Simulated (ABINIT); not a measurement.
Checking a run of ABINIT on LaPt3 (Pm-3m, 4 atoms in the cell). The aim is a self-consistent single point with DFT, PBEsol, plane waves, norm-conserving pseudopotentials (PseudoDojo nc-sr-04 PBEsol standard).

Cell that was meant: a = 4.0745 Å, b = 4.0745 Å, c = 4.0745 Å, α = 90.00°, β = 90.00°, γ = 90.00°.

Part of the input:

```
         2.0372500000    2.0372500000    0.0000000000
         0.0000000000    0.0000000000    0.0000000000
      Angstrom
ecut 8.2
occopt 6
tsmear 0.00999582
nband 42
```

Log, with long lists cut:

```
 Symmetries : space group Pm -3 m (#221); Bravais cP (primitive cubic)

 -outvars: echo values of preprocessed input variables --------
   [... lines left out ...]

 getcut: wavevector=  0.0000  0.0000  0.0000  ngfft=  20  20  20
         ecut(hartree)=      8.200   => boxcut(ratio)=   2.01505

12 -116133 3 -1 1358                          pspcod,pspxc,lmax,lloc,mmax
     nproj     2     2     2     2

12 -116133 3 -1 1812                          pspcod,pspxc,lmax,lloc,mmax
     nproj     2     2     2     2

   7.06588344E+03                                ecore*ucvol(ha*bohr**3)

_setup2: Arith. and geom. avg. npw (full set) are     511.912     511.868
--- !BeginCycle
solver: {iscf: 7, nstep: 80, nline: 4, wfoptalg: 0, }
tolerances: {tolvrs: 1.00E-10, }
...

     iter   Etot(hartree)      deltaE(h)  residm     vres2
 ETOT  1  -415.87458091278    -4.159E+02 6.633E-02 1.370E+03
 ETOT  2  -417.18373209782    -1.309E+00 1.018E-02 9.978E+02
 ETOT  3  -418.80335964717    -1.620E+00 1.533E-02 3.125E+01
 ETOT  4  -418.84963243219    -4.627E-02 1.428E-02 9.392E-01
 ETOT  5  -418.85145472121    -1.822E-03 4.044E-04 8.192E-02
 ETOT  6  -418.85156275925    -1.080E-04 1.983E-04 1.039E-02
 ETOT  7  -418.85157704824    -1.429E-05 9.188E-05 2.249E-05
 ETOT  8  -418.85157707178    -2.355E-08 9.613E-05 6.438E-07
 ETOT  9  -418.85157707267    -8.885E-10 2.205E-04 1.476E-09
 ETOT 10  -418.85157707267    -3.467E-12 3.521E-04 4.706E-12
 At SCF step   10       vres2   =  4.71E-12 < tolvrs=  1.00E-10 =>converged.

 Cartesian components of stress tensor (hartree/bohr^3)
  sigma(1 1)=  2.99053718E-02  sigma(3 2)=  0.00000000E+00
  sigma(2 2)=  2.99053718E-02  sigma(3 1)=  0.00000000E+00
  sigma(3 3)=  2.99053718E-02  sigma(2 1)=  0.00000000E+00

 ----iterations are completed or convergence reached----

 reduced coordinates (array xred) for    4 atoms
       0.000000000000      0.500000000000      0.500000000000
       0.500000000000      0.000000000000      0.500000000000
       0.500000000000      0.500000000000      0.000000000000
       0.000000000000      0.000000000000      0.000000000000
 cartesian forces (eV/Angstrom) at end:
    1     -0.00000000000000    -0.00000000000000    -0.00000000000000
   [... lines left out ...]
 Fermi (or HOMO) energy (eV) =  16.46003   Average Vxc (eV)= -14.11844
total_energy        : -4.18851577072674E+02
   [... lines left out ...]
total_energy_eV     : -1.13975310440909E+04
band_energy         : -3.13780395719705E+01
...

-Cartesian components of stress tensor (GPa)         [Pressure= -8.7985E+02 GPa]
- sigma(1 1)=  8.79846267E+02  sigma(3 2)=  0.00000000E+00
- sigma(2 2)=  8.79846267E+02  sigma(3 1)=  0.00000000E+00
- sigma(3 3)=  8.79846267E+02  sigma(2 1)=  0.00000000E+00

 Calculation completed.
```

**Question.** Is anything amiss in this input, and did it matter?

**Answer.** The run is not sound. The fault is a basis or grid far too coarse for these potentials. The error of an incomplete plane-wave basis or grid does not cancel at such settings. To fix it, restore the cutoff that the potentials need and check convergence. The run converged in 10 iterations without an error; against the sound input the free energy goes up by 54.7 eV/atom and the pressure goes from 13.46 to -879.8 GPa.

An input that runs soundly differs in these lines (not the only fix; some lines may just follow from the change or write a value another way):
```diff
-ecut 8.2
+ecut 55
```

With that input, the run converged in 26 iterations: free energy E − TS -11616.41 eV; Fermi level (on the code's own zero) 15.13 eV; pressure 13.46 GPa (DFT, PBEsol, plane waves, norm-conserving pseudopotentials (PseudoDojo nc-sr-04 PBEsol standard)).

On the sound input: the starting cell comes from a database of published, mostly measured structures (it also holds non-ambient and calculated ones), without a prior relaxation at this level. Spin polarisation is off. With a pressure of about 13 GPa the cell is away from its equilibrium volume at this level.
